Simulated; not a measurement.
**Response to strain in KI**

Consider KI in the rock salt structure (space group Fm-3m, No. 225; a = 7.182 Å). Axes: x, y, z lie along the cube axes.

Strains are applied to the cell and any free atomic positions relax.

Method: PBE (plane waves to 420 eV, PAW, scalar-relativistic without spin-orbit coupling).

Notes on the quantities. pressure: mean of the normal stresses, compression positive; energy relative to the base: free energy F.

| case | pressure | electron mass | shortest interatomic distance | energy relative to the base | band gap |
|---|---|---|---|---|---|
| base | 0.00 GPa | 0.34 mₑ (at Γ) | 3.591 Å | 0 meV/atom | 3.86 eV |
| uniaxial strain ε_zz = −3.00 % | 0.38 GPa | 0.35 mₑ along z, 0.33 mₑ across (at Γ) | 3.483 Å | +3.6 meV/atom | 3.92 eV |
| uniaxial strain ε_zz = −2.00 % | [?] | 0.34 mₑ (at Γ) | [?] | [?] | [?] |
| uniaxial strain ε_zz = −1.50 % | 0.17 GPa | 0.34 mₑ (at Γ) | 3.537 Å | +0.8 meV/atom | 3.89 eV |
| uniaxial strain ε_zz = −1.00 % | 0.11 GPa | 0.34 mₑ (at Γ) | 3.555 Å | +0.4 meV/atom | 3.88 eV |
| uniaxial strain ε_zz = −0.50 % | 0.05 GPa | 0.34 mₑ (at Γ) | 3.573 Å | +0.1 meV/atom | 3.87 eV |
| uniaxial strain ε_zz = +1.00 % | -0.10 GPa | 0.34 mₑ (at Γ) | 3.591 Å | +0.3 meV/atom | 3.83 eV |
| uniaxial strain ε_zz = +1.50 % | -0.15 GPa | 0.34 mₑ (at Γ) | 3.591 Å | +0.7 meV/atom | 3.82 eV |
| uniaxial strain ε_zz = +2.50 % | -0.23 GPa | 0.34 mₑ (at Γ) | 3.591 Å | +1.9 meV/atom | 3.80 eV |
| uniaxial strain ε_zz = +3.00 % | -0.27 GPa | – | 3.591 Å | +2.7 meV/atom | 3.79 eV |

Question: Fill in the withheld entries from the trend.

Answer: 
- uniaxial strain ε_zz = −2.00 %, pressure: 0.24 GPa
- uniaxial strain ε_zz = −2.00 %, shortest interatomic distance: 3.519 Å
- uniaxial strain ε_zz = −2.00 %, energy relative to the base: +1.5 meV/atom
- uniaxial strain ε_zz = −2.00 %, band gap: 3.90 eV

With I present, leaving out spin-orbit coupling can change the band edges. Masses are band curvatures over ±0.01 Å⁻¹ around the edge. Stability against distortions was not tested.

The program is a code for electronic structure.
